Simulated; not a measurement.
Consider the following.

```
Ge
1.0
    4.04823     0.00000     0.00000
   -2.02411     3.50587     0.00000
    0.00000     0.00000     6.56955
Ge
4
Direct
  0.66667   0.33333   0.06180
  0.33333   0.66667   0.93820
  0.33333   0.66667   0.56180
  0.66667   0.33333   0.43820
```

Calculation: PBEsol, rigid bands (plane waves, PAW, scalar-relativistic). Condition of this run: biaxial stress xx = yy = -2 GPa (compression positive) (the target of the relaxation). Geometry: cell and atoms relaxed with PBEsol, then loaded as said.

Q: Is this a good metal at this level?

A: No. No gap is resolved, and few carriers conduct, as in a semimetal or a zero-gap semiconductor. N(E_F) = 0.131 states/eV a cell at 300 K and the Drude plasma energy along the best axis is 1.15 eV, several times under that of a simple or noble metal.

Spin-orbit coupling is left out; it can open or close a small gap.
